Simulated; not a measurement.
# What Pb → Pt does to PbTiO3

Start from PbTiO₃ (space group P4mm, No. 99; a = 3.860 Å, c = 4.260 Å).

The change: full substitution Pb → Pt; the structure is relaxed again.

All numbers come from DFT with PBEsol, PAW potentials and a 420 eV plane-wave cutoff, no spin-orbit coupling. k-mesh 12×12×12 (Γ-centred); smearing 0.05 eV (Fermi–Dirac), for the changed cell.

```json
[
 {"quantity": "volume per atom", "base": "12.70 Å³", "changed": "12.43 Å³", "shift": "-0.27 Å³"},
 {"quantity": "density", "base": "7.93 g/cm³", "changed": "7.78 g/cm³", "shift": "-0.15 g/cm³"},
 {"quantity": "lattice parameter a", "base": "3.860 Å", "changed": "4.012 Å", "shift": "+0.1515 Å"},
 {"quantity": "c/a ratio", "base": "1.104", "changed": "0.962", "shift": "-0.1413"},
 {"quantity": "space group", "base": "P4mm (No. 99)", "changed": "P4mm (No. 99)", "shift": "–"},
 {"quantity": "shortest interatomic distance", "base": "1.762 Å", "changed": "1.680 Å", "shift": "-0.0811 Å"},
 {"quantity": "band gap", "base": "1.70 eV", "changed": "0.23 eV", "shift": "-1.47 eV"},
 {"quantity": "gap character", "base": "indirect, X → Z", "changed": "indirect, A–Z (57 % along) → Z", "shift": "–"},
 {"quantity": "smallest direct gap", "base": "2.36 eV", "changed": "0.60 eV", "shift": "-1.76 eV"},
 {"quantity": "width of the top valence band", "base": "1.52 eV", "changed": "0.78 eV", "shift": "-0.74 eV"}
]
```

With Pb and Pt present, leaving out spin-orbit coupling can change the band edges. No phonon test of stability was made. As relaxed here, TiPtO3 is a hypothetical phase, not in the database extracts checked. All final runs are without spin polarisation. A zero or small gap of TiPtO3 can be the functional's error rather than a property of the material.
